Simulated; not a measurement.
The structure below was relaxed with r2SCAN, no spin-orbit coupling, earlier PAW set.

```xyz
8
Lattice="4.0098 0.0000 0.0000 0.0000 4.0098 0.0000 0.0000 0.0000 11.3298" Properties=species:S:1:pos:R:3 pbc="T T T"
As     2.0049     0.0000     7.0793
As     0.0000     2.0049     4.2505
As     2.0049     0.0000     1.4143
As     0.0000     2.0049     9.9155
Ga     0.0000     0.0000     0.0000
Ga     2.0049     2.0049     8.5005
Al     0.0000     0.0000     5.6649
Ga     2.0049     2.0049     2.8293
```

Problem. Find the space group and the Wyckoff positions.

Solution. Space group P-4m2 (No. 115); a = b = 4.0098 Å, c = 11.3298 Å, α = β = γ = 90.00°

```
atom  site  symmetry       x       y       z
----  ----  --------  ------  ------  ------
As      2g      2mm.  0.0000  0.5000  0.3752
As      2g      2mm.  0.5000  0.0000  0.1248
Ga      1a      -4m2  0.0000  0.0000  0.0000
Ga      2f      2mm.  0.5000  0.5000  0.2497
Al      1d      -4m2  0.0000  0.0000  0.5000
```

Problem. Describe the coordination.

Solution. The crystal has 8 atoms in its conventional cell. Cell: a = 4.0098 Å, b = 4.0098 Å, c = 11.3298 Å, α = 90.00°, β = 90.00°, γ = 90.00°. As1 sees 2 Al at 2.454 Å and 2 Ga at 2.458 Å (tetrahedral). As2 sees 4 Ga at 2.454 Å (tetrahedral). Ga1 is coordinated by 4 As at 2.454 Å (tetrahedral). Ga2 sees 4 As at 2.454–2.458 Å (tetrahedral). Al has 4 As at 2.454 Å (tetrahedral). (Neighbours: up to the widest gap in distance over summed covalent radii, below 1.35, at either atom; cation-cation and far metal-metal contacts left out.)

Each cell is one ordered arrangement of few atoms, which overstates ordering effects compared with a random alloy. Whether these cells are dynamically stable was not tested. The cell was made from AlAs by this change: x(Ga) = 0.75, 8 atoms, P-4m2.
